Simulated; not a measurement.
Formation energy of the bound charge states of O_N in beta Si3N4 (start: the N(2,3-fold) site; 84-site cell, 2×2×2 shifted sampling) against the Fermi level, N-rich (Δμ(N) = 0.00 eV, Δμ(O) = -3.09 eV, bounded by Si2N2O (Cmc2_1); only phases computed here count, gases as isolated molecules at 0 K). The numbers are results of PBE, PAW (plane waves to 420 eV), not measurements.

Cell and caveats: 84-site cell; 2×2×2 shifted k-points; host gap 4.25 eV; charged states image-corrected; finite-size errors of tenths of an eV; flagged in the runs: a host whose relaxation on this sampling wasn't shown to rest.

```json
[
 {"E_F − E_VBM (eV)": "0.00", "q = +1": "0.55", "q = 0": "3.94", "q = −1": "6.68"},
 {"E_F − E_VBM (eV)": "0.53", "q = +1": "1.08", "q = 0": "3.94", "q = −1": "6.15"},
 {"E_F − E_VBM (eV)": "1.06", "q = +1": "1.61", "q = 0": "3.94", "q = −1": "5.62"},
 {"E_F − E_VBM (eV)": "1.60", "q = +1": "2.14", "q = 0": "3.94", "q = −1": "5.09"},
 {"E_F − E_VBM (eV)": "2.13", "q = +1": "2.67", "q = 0": "3.94", "q = −1": "4.55"},
 {"E_F − E_VBM (eV)": "2.66", "q = +1": "3.20", "q = 0": "3.94", "q = −1": "4.02"},
 {"E_F − E_VBM (eV)": "3.19", "q = +1": "3.74", "q = 0": "3.94", "q = −1": "3.49"},
 {"E_F − E_VBM (eV)": "3.72", "q = +1": "4.27", "q = 0": "3.94", "q = −1": "2.96"},
 {"E_F − E_VBM (eV)": "4.25", "q = +1": "4.80", "q = 0": "3.94", "q = −1": "2.43"}
]
```

Crossings of the lowest lines: (+1/−1) at 3.07 eV.
